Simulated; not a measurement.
**Short convergence ladders for Al3Sc (Pm-3m, 4 atoms in the cell)**

```xyz
4
Lattice="4.0877 0.0000 0.0000 0.0000 4.0877 0.0000 0.0000 0.0000 4.0877" Properties=species:S:1:pos:R:3 pbc="T T T"
Sc     0.0000     0.0000     0.0000
Al     0.0000     2.0438     2.0438
Al     2.0438     0.0000     2.0438
Al     2.0438     2.0438     0.0000
```

Base method: PBE, PAW files (plane waves).

Base settings: basis.ecutwfc = 420 eV; kpoints.mp_grid.grid = 8 8 8; hamiltonian.xc = pbe; hamiltonian.pseudopotentials = {kind: paw} (the program's default PAW files); scf.occupations.method = fermi_dirac; scf.occupations.width = 0.1 eV.

The count of work is k-points × plane waves × bands × iterations; it is no time. 

**Zone-centre phonons against the cutoff**

In this ladder: phonons.method = dfpt.

The mesh stays at the base's, so the ladder's end is converged at best in this setting alone.

Frequencies are those of the unrelaxed cell, without the LO-TO term of polar crystals.

Only quantities that move along the ladder and can be compared are tabulated.

```csv
basis.ecutwfc,highest zone-centre frequency (cm⁻¹),lowest optical frequency (cm⁻¹)
210 eV,315.5,213.5
250 eV,346.0,242.7
295 eV,338.9,241.5
355 eV,334.9,237.5
420 eV,335.4,238.0
505 eV,335.4,238.0
630 eV,335.4,238.0
```

Coarsest basis.ecutwfc that holds the lowest optical frequency within 1 cm⁻¹ of the last step, with all finer ones: 355 eV; the step before is off by 3.5 cm⁻¹.

Coarsest basis.ecutwfc that holds the highest zone-centre frequency within 2 cm⁻¹ of the last step, with all finer ones: 355 eV; the step before is off by 3.5 cm⁻¹.

**The force threshold of a relaxation**

On Al3Sc (P4mm, 4 atoms in the cell): one atom moved by 0.15 angstrom.

In this ladder: relax = atoms.

The mesh stays at the base's, so the ladder's end is converged at best in this setting alone.

Only quantities that move along the ladder and can be compared are tabulated.

| relax.f_tol | largest force left (eV/Å) | relaxation steps |
|---|---|---|
| 0.2 eV/Å | 0.0088 | 4 |
| 0.1 eV/Å | 0.0083 | 4 |
| 0.05 eV/Å | 0.0080 | 4 |
| 0.03 eV/Å | 0.0079 | 4 |
| 0.02 eV/Å | 0.0078 | 4 |
| 0.01 eV/Å | 0.0077 | 4 |
| 0.005 eV/Å | 0.0001 | 5 |
| 0.002 eV/Å | 0.0001 | 5 |
| 0.001 eV/Å | 0.0001 | 6 |

Coarsest relax.f_tol that holds the largest force left within 0.005 eV/Å of the last step, with all finer ones: 0.005 eV/Å; the step before is off by 0.0076 eV/Å.

**The size of a vacancy's supercell**

On Al3Sc (Pm-3m, 8 atoms in the cell), and larger cells.

Steps: 2 x 1 x 1 supercell, one Al atom taken out, nothing relaxed; 2 x 2 x 1 supercell, one Al atom taken out, nothing relaxed; and so on, with the mesh thinned in proportion.

Only quantities that move along the ladder and can be compared are tabulated.

```csv
atoms,energy of the cell with the vacancy less the whole one (holds the removed atom on the program's zero: only its change counts) (eV),count of work / last
8,539.248,0.055
16,539.119,0.15
32,538.964,0.19
48,538.977,0.52
72,538.950,1.0
```

Smallest size that holds the energy of the cell with the vacancy less the whole one (holds the removed atom on the program's zero: only its change counts) within 0.1 eV of the last step, with all finer ones: 32, at 0.19 of the last step's count of work; the step before is off by 0.17 eV.

On the base run: the starting cell has typed, rounded lattice constants, without a prior relaxation at this level. Its lattice was rescaled by up to half a per cent.

Left out of this page: 1 run of the series stopped by limits of time or memory.

Keys are those of the program.
